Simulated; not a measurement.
**CdGeAs2: strain along the normal**

CdGeAs2 (chalcopyrite, I-42d, 26.261 Å³/atom and stress up to 0.01 GPa in the relaxed cell, c along z) under an equal strain ε in the (001) plane with the normal axis free, as in a coherent film. PBE in a plane-wave DFT program (PAW, default set), 420 eV, 8×8×8 Γ-centred mesh, Fermi-Dirac smearing 0.05 eV; ions are relaxed, or left where forces stay under 0.02 eV/Å, within the symmetry of each cell. Against the start cell, which lies near the measured one, the relaxed cell differs by 6.1 % in volume and 2.4 % in c; the values below rest on it.

Here s stands for strain and y for normal strain.

```
strain (%)  normal strain (%)
----------  -----------------
-3.00                       ?
-1.50                    1.71
-0.75                    0.86
0.00                     0.00
0.75                    -0.87
1.50                    -1.76
```

Q: Using a straight line, estimate the missing y at s = -3.00 from the other rows, showing the fit.

A: Means: s 0, y -0.012. About the means, the sum of products is -6.5025 and the sum of squares of s is 5.6250; the slope is their ratio. Least squares gives y = -0.012 - 1.1560·s. Residuals (row less fit): -0.012, 0.005, 0.012, 0.009, -0.014; standard error 0.014 (degrees of freedom: 3). The slope, -1.156 ± 0.006, is the elastic response of the normal axis, −2C13/C33. At the withheld row, y = -0.012 - 1.1560 × (-3.00) = 3.456%. The calculation gives 3.39%, 0.066% below the prediction (1.3 % of the range of y in the table). The row lies outside the fitted rows, so this is an extrapolation. From the scatter of the fitted rows alone, a prediction at this place has a standard error of 0.023%, so the miss is 2.9 times that.

A polynomial of degree 2 through the 8 other runs of the series gives 3.38 there, so most of the miss is curvature that the fit leaves out. This level leaves no gap over 0.05 eV at strain -3.00 %. Rows are the converged runs of the series near zero and its far end; series whose fitted rows scatter by over a few per cent of the range, as at a crossing or softening among them, aren't shown in this form, nor equations of state whose B0' disagrees with the runs' pressures. Most that stay on the fit to the last digits aren't either.
